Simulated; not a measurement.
# Band offsets of GaP against AlP

Offsets in eV, GaP less AlP, by the potential line-up in superlattices of n layers of AlP and m of GaP; lattices are PBE's; HSE06 edges stand on the PBE line-up; where a layer carries a field, the mean of both interfaces. Materials are held in the type named, stable or not.

Methods: PBE (plane waves to 420 eV, PAW); HSE06 (plane waves to 420 eV, PAW). Geometries and values that name no level are of the first. Spin–orbit coupling is left out; PBE gaps are too small against experiment. HSE06 ran on meshes of its own (5×5×4, 5×4×5, 6×6×2); its edges and gaps are taken over the mesh and over extra points off it, mostly where PBE has its edges.

```
type and plane          in-plane lattice  n/m  interfaces  ΔEv PBE  ΔEc PBE  ΔEv HSE06   ΔEc HSE06
----------------------  ----------------  ---  ----------  -------  -------  ---------  ----------
(1) zinc blende (001)           AlP +1 %  6/6       plain    +0.48    +0.36      +0.53       +0.52
(2) zinc blende (001)                AlP  9/9       plain    +0.49    +0.43      +0.53       +0.54
(3) zinc blende (001)               GaAs  6/6       plain    +0.44    +0.13      +0.49  (withheld)
(4) zinc blende (001)            Si -1 %  6/6       plain    +0.50    +0.48      +0.55       +0.51
(5) zinc blende (001)            Si -2 %  6/6       plain    +0.52    +0.48      +0.56       +0.50
(6) zinc blende (001)            Si -3 %  6/6       plain    +0.53    +0.47      +0.57       +0.50
(7) zinc blende (001)            Si +2 %  6/6       plain    +0.47    +0.34      +0.52       +0.50
(8) zinc blende (001)                 Si  6/6       plain    +0.49    +0.49      +0.53       +0.52
(9) zinc blende (001)                 Si  7/7       plain    +0.49    +0.49      +0.53       +0.52
(10) zinc blende (110)                Si  7/7       plain    +0.48    +0.46      +0.52       +0.54
(11) zinc blende (111)               AlP  4/5       plain    +0.48    +0.42      +0.53       +0.56
(12) zinc blende (111)              GaAs  4/5       plain    +0.33    -0.36      +0.39       -0.25
(13) zinc blende (111)              GaAs  5/4       plain    +0.33    -0.37      +0.39       -0.25
(14) zinc blende (111)                Si  4/5       plain    +0.49    +0.47      +0.53       +0.56
```

Q: Some entries are withheld; supply them.

A: 
- (3) zinc blende (001), ΔEc HSE06: +0.30
